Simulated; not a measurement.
Base system: Cs₂AgBiBr₆ (space group Fm-3m, No. 225).

```
Cs2AgBiBr6
1.0
    0.00000     5.73848     5.73848
    5.73848     0.00000     5.73848
    5.73848     5.73848     0.00000
Cs Ag Bi Br
2 1 1 6
Direct
  0.25000   0.25000   0.25000
  0.75000   0.75000   0.75000
  0.50000   0.50000   0.50000
  0.00000   0.00000   0.00000
  0.74863   0.25137   0.25137
  0.25137   0.74863   0.74863
  0.25137   0.74863   0.25137
  0.74863   0.25137   0.74863
  0.25137   0.25137   0.74863
  0.74863   0.74863   0.25137
```

Cartesian axes are those of the cell as printed.

All numbers come from PBE/PAW, without spin-orbit coupling.

For the base:

- Shortest interatomic distance = 2.854 Å
- Band gap = 1.32 eV

One thing is altered: uniaxial strain ε_zz = −3.52 %, all other strain components held at zero, atoms relaxed at fixed cell.

Task: What does the calculation give for the shortest interatomic distance and band gap after the change?

Result: The shortest interatomic distance decreases by 0.1553 Å (2.854 Å → 2.698 Å); the band gap falls by 0.196 eV to 1.13 eV.

Spin-orbit coupling, missing from the scalar runs, can matter with Bi. Whether these cells are dynamically stable was not tested.
